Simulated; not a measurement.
MgO₂H₂ (P-3m1, No. 164)

Calculation: r²SCAN (plane waves, PAW).

Settings: plane-wave cutoff 500 eV, 18×18×8 k mesh (along the axes of the cell as run), Fermi–Dirac smearing 0.05 eV, scalar-relativistic PAW data made under PBE.

Cell: relaxed at this level.

```json
{
  "volume_per_atom": "8.01 Å³/atom",
  "equilibrium_lattice_constant_a": "3.144 Å",
  "lattice_parameter_c": "4.679 Å",
  "band_gap": "5.19 eV (on the SCF k mesh)"
}
```

Computed values are for the static lattice.

Cost on a shared machine: around 60 core-seconds (rough).

The program is a first-principles code.
